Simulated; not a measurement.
## What strain tensor (xx, yy, zz, yz, xz, xy) = (+1.37, −0.62, +0.58, −0.68, −0.99, +0.89) % does to IrO2

The reference is IrO2 in the rutile structure (space group P4_2/mnm, No. 136; a = 4.529 Å, c = 3.180 Å). Axes: x, y, z lie along a, b, c of the conventional cell.

Modification: the symmetric strain tensor [0.0137 0.0089 -0.0099; 0.0089 -0.0062 -0.0068; -0.0099 -0.0068 0.0058], atoms relaxed at fixed cell.

All numbers come from PBE (plane waves to 420 eV, PAW, no spin-orbit coupling), earlier PAW set. Settings: 10×10×15 k-points, 0.05 eV Fermi–Dirac smearing.

The volume per atom goes up by 0.14 Å³ to 11.01 Å³ and the shortest interatomic distance decreases by 0.007 Å to 1.969 Å. The energy rises by 6.3 meV/atom and the pressure (mean of the normal stresses, compression positive) goes from zero to -3.5 GPa. The band gap remains zero and the largest internal atomic displacement is 0.019 Å. The stress (xx, yy, zz, yz, xz, xy; compression positive) is (-3.6, -2.3, -4.7, 1.5, 2.1, -3.5) GPa (rough).

Final structure:

```
IrO2
1.0
    4.59136     0.04008    -0.04461
    0.04008     4.50123    -0.03080
   -0.03132    -0.02162     3.19836
Ir O
2 4
Direct
  0.00000   0.00000   0.00000
  0.50000   0.50000   0.50000
  0.30988   0.30713   0.99478
  0.81023   0.19251   0.49911
  0.18977   0.80749   0.50089
  0.69012   0.69287   0.00522
```

Cost of the whole job for the changed cell (relaxation, final SCF and bands): around 4 core-minutes (rough).

Without a gap, meshes like the base's 10×10×15 leave anisotropic stresses uncertain by several tenths of a GPa, and small strain energies with them. Whether these cells are dynamically stable was not tested. No Hubbard U is applied, and correlation can decide whether such a compound is a metal. All final runs are without spin polarisation.

The program is a first-principles code.
